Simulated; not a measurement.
Take TiO2 in the rutile structure (space group P4_2/mnm, No. 136; a = 4.643 Å, c = 2.964 Å) as the base. Axes: x, y, z lie along a, b, c of the conventional cell.

Computed with PBE (PAW; 420 eV plane waves; no spin-orbit coupling).

For the base:

| Quantity | Result |
|---|---|
| Band gap | 1.86 eV |

Modification: the symmetric strain tensor [-0.0196 -0.0021 -0.0149; -0.0021 0.0197 -0.0043; -0.0149 -0.0043 -0.0189]; the atoms relax in the strained cell.

Q: How does this affect the energy relative to the base and band gap?

A: The energy goes up by 12 meV/atom; the band gap grows by 0.10 eV (1.86 eV → 1.96 eV).

Stability against distortions was not tested. All final runs are without spin polarisation.
